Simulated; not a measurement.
```xyz
64
Lattice="12.0928 0.0003 -0.0039 0.0003 12.0990 0.0056 -0.0038 0.0055 12.1155" Properties=species:S:1:pos:R:3 pbc="T T T"
Si     6.0574     0.1885    -0.0165
Si     8.9152     2.8978    -0.1516
Sn     8.9234     0.1443     2.9922
Si    -0.0220     0.1549     0.0080
Si     3.0918     3.0053     0.0310
Si     6.0889     6.0215    -0.0589
Si     9.0067     8.8962    -0.0928
Si     2.9537     0.0618     3.0219
Sn     5.9805     2.9180     2.8309
Sn     9.0452     6.1939     2.9988
Si     6.1699     0.0455     5.9551
Si     9.0326     2.8355     6.1318
Si     9.1193     0.0692     9.0250
Sn    -0.0193     6.0161    -0.1507
Si     3.2151     9.0664    -0.1020
Sn    -0.0581     2.7803     3.0042
Sn     3.2363     5.9256     2.8265
Sn     6.2212     9.1357     2.9578
Sn    -0.1293    -0.0499     6.0134
Sn     3.1881     2.8944     5.8874
Si     6.1391     6.0302     6.1653
Sn     9.0212     9.2341     6.0896
Sn     3.2264     0.1104     9.2754
Sn     6.2247     2.9461     9.1832
Si     8.9532     5.9901     9.3607
Sn     0.0720     9.1631     3.0982
Sn    -0.1058     6.1904     6.1158
Sn     2.8910     9.1563     6.0695
Sn    -0.0280     3.0207     9.3449
Sn     2.9794     6.1463     9.2354
Si     5.9843     8.9827     9.2461
Sn    -0.2498     9.0522     9.1109
Si     7.5281     1.5442     1.2595
Sn    10.4327     4.3535     1.3771
Si    10.4152     1.5392     4.6374
Si     1.5999     1.4526     1.4487
Si     4.6146     4.4827     1.2154
Si     7.5424     7.5427     1.2976
Sn    10.5185    10.5820     1.3549
Si     4.5946     1.2724     4.4121
Sn     7.5440     4.4503     4.6677
Si    10.5544     7.7241     4.5524
Si     7.6682     1.3815     7.4954
Sn    10.3510     4.5152     7.7060
Si    10.4468     1.4458    10.6731
Sn     1.6591     7.6513     1.3795
Sn     4.5009    10.7381     1.4388
Sn     1.4805     4.5483     4.4616
Sn     4.6779     7.4909     4.6192
Si     7.5060    10.7434     4.5745
Sn     1.5227     1.5131     7.6079
Sn     4.6144     4.5670     7.5804
Sn     7.5213     7.4921     7.7836
Si    10.4564    10.7176     7.6717
Si     4.6233     1.6319    10.8355
Si     7.6100     4.5698    10.7326
Si    10.3445     7.4827    10.5893
Si     1.5591    10.7768     4.4551
Si     1.4082     7.6446     7.6666
Sn     4.7570    10.6064     7.5968
Si     1.6553     4.4219    10.7541
Si     4.6481     7.6137    10.7146
Sn     7.5384    10.6259    10.5842
Sn     1.4838    10.5877    10.7301
```

The mixing enthalpy is taken against the end members in the diamond type, relaxed in the same cell and mesh.

Method: PBE (plane waves to 420 eV, PAW). Spin–orbit coupling is left out. Its k-point mesh 2×2×2 shifted by 0.5, 0.5, 0.5, Fermi–Dirac width 0.01 eV.

Question: Give the composition and order of this alloy cell, and its volume, bond lengths, mixing enthalpy and gap.

Answer: A 64-atom cell of (Si,Sn) started in the diamond structure, site fractions Si 0.500, Sn 0.500, short-range order 0.00 among the nearest mixed sites of the first mixed sublattice (0 is random, a negative value favours unlike neighbours), space group P1 at the end.
* **volume per atom**: 27.70 Å³
* **Si–Sn bonds (within 1.22 times the sum of covalent radii)**: 2.627 Å on average, from 2.543 to 2.717 (64)
* **Si–Si bonds (within 1.22 times the sum of covalent radii)**: 2.455 Å on average, from 2.373 to 2.578 (32)
* **Sn–Sn bonds (within 1.22 times the sum of covalent radii)**: 2.798 Å on average, from 2.749 to 2.858 (32)
* **mixing enthalpy per site of the mixed sublattice**: 151 meV
* **departure of the mean lattice parameter from Vegard's line**: under 0.15 %, inside the noise of the relaxations
* **PBE gap over the mesh and listed points off it**: 0.07 eV
